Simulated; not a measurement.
GaN in the zinc blende type, held in plane at the (001) lattices named and relaxed along the normal. Left out are strains over 5 % and unequal in-plane strains.

Levels used, each named beside its values: PBE (plane waves to 420 eV, PAW); r2SCAN (plane waves to 500 eV, PAW); PBE with spin-orbit coupling (plane waves to 420 eV, PAW); HSE06 (plane waves to 420 eV, PAW); HSE06 with spin-orbit coupling (plane waves to 420 eV, PAW). Geometries and values that name no level are of the first. Values not marked SOC have no spin–orbit coupling; PBE gaps are too small against experiment. HSE06 ran on meshes of its own (6×6×4, 5×5×4, 6×6×5); its edges and gaps are taken over the mesh and over extra points off it, mostly where PBE has its edges.

```csv
in-plane lattice of,in-plane strain (%),strain along the normal (%)
SiC,-3.710,3.67
AlN,-3.200,3.18
GaN -3 %,-3.000,2.99
AlN +1 %,-2.230,2.25
AlN +2 %,-1.260,withheld
GaN -1 %,-1.000,1.01
AlN +3 %,-0.2900,0.30
BP,0,0.00
GaN +2 %,2.000,-2.13
```

Question: Fit y = a + b x to the rows shown by least squares, with x the second column and y the third, and predict the withheld row.

Answer: The fit gives a = -0.036 and b = -1.01, with a root-mean-square miss of 0.040 on the rows shown. At x = -1.260 it predicts 1.24; the run gives 1.28, a miss of -0.04.
